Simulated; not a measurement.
Starting structure for the (322) surface of tetragonal indium in its 1x1 cell, outermost plane spacing 0.43 Å in the ideal cut.

```yaml
crystal:
  lattice:
    - [5.97098, 0.00000, 0.00000]
    - [-0.40201, 10.63389, 0.00000]
    - [0.00000, 0.00000, 26.50000]
  atoms:
    - { symbol: In, position: [0.16887, 0.69934, 0.30409] }
    - { symbol: In, position: [0.33773, 0.39868, 0.32042] }
    - { symbol: In, position: [0.50660, 0.09802, 0.33674] }
    - { symbol: In, position: [0.67547, 0.79736, 0.35307] }
    - { symbol: In, position: [0.84433, 0.49670, 0.36939] }
    - { symbol: In, position: [0.01320, 0.19604, 0.38572] }
    - { symbol: In, position: [0.18207, 0.89538, 0.40204] }
    - { symbol: In, position: [0.35093, 0.59472, 0.41837] }
    - { symbol: In, position: [0.51980, 0.29406, 0.43470] }
    - { symbol: In, position: [0.68866, 0.99340, 0.45102] }
    - { symbol: In, position: [0.85753, 0.69274, 0.46735] }
    - { symbol: In, position: [0.02640, 0.39208, 0.48367] }
    - { symbol: In, position: [0.19526, 0.09142, 0.50000] }
    - { symbol: In, position: [0.36413, 0.79076, 0.51633] }
    - { symbol: In, position: [0.53300, 0.49010, 0.53265] }
    - { symbol: In, position: [0.70186, 0.18944, 0.54898] }
    - { symbol: In, position: [0.87073, 0.88878, 0.56530] }
    - { symbol: In, position: [0.03960, 0.58812, 0.58163] }
    - { symbol: In, position: [0.20846, 0.28746, 0.59796] }
    - { symbol: In, position: [0.37733, 0.98680, 0.61428] }
    - { symbol: In, position: [0.54620, 0.68614, 0.63061] }
    - { symbol: In, position: [0.71506, 0.38548, 0.64693] }
    - { symbol: In, position: [0.88393, 0.08482, 0.66326] }
    - { symbol: In, position: [0.05280, 0.78416, 0.67958] }
    - { symbol: In, position: [0.22166, 0.48350, 0.69591] }
```

These are PBE (plane waves to 420 eV, PAW) values and carry that method's errors.

Model: 25-atom slab, 10.4 Å thick at the start (thin: the relaxation and its energy are this slab's own, and may differ on a thicker one), 7x4x1 mesh, Fermi-Dirac 0.1 eV, dipole correction, all atoms relaxed; symmetry of the start imposed; no spin, no spin-orbit, no U.

Q: Which atoms move most when this structure relaxes, how far, and what energy is gained?

A: the energy falls by 0.32 eV. Moves over a fifth of the largest (Å, atoms counted from 1):

| atom | Δx | Δy | Δz |
|---|---|---|---|
| In1 | 0.56 | -0.14 | 0.30 |
| In25 | -0.56 | 0.14 | -0.30 |
| In2 | 0.60 | 0.03 | 0.20 |
| In24 | -0.60 | -0.03 | -0.20 |
| In3 | 0.53 | 0.05 | 0.12 |
| In23 | -0.53 | -0.05 | -0.12 |
| In4 | 0.48 | -0.03 | -0.15 |
| In22 | -0.48 | 0.03 | 0.15 |
| In5 | 0.47 | -0.14 | 0.02 |
| In21 | -0.47 | 0.14 | -0.02 |
| In6 | 0.41 | -0.03 | -0.10 |
| In20 | -0.41 | 0.03 | 0.10 |
| In8 | 0.38 | 0.02 | 0.19 |
| In18 | -0.38 | -0.02 | -0.19 |
| In7 | 0.31 | 0.09 | -0.09 |
| In19 | -0.31 | -0.09 | 0.09 |
| In9 | 0.20 | 0.01 | 0.15 |
| In11 | 0.22 | 0.02 | -0.12 |
| In15 | -0.22 | -0.02 | 0.12 |
| In17 | -0.20 | -0.01 | -0.15 |
| In10 | 0.18 | -0.01 | -0.01 |
| In16 | -0.18 | 0.01 | 0.01 |

Path of the relaxation:

```tsv
step	E − E_final (eV)	largest force component (eV/Å)
1	0.319	0.213
2	0.206	0.141
3	0.085	0.074
4	0.022	0.031
5	0.004	0.031
6	0.000	0.013
```
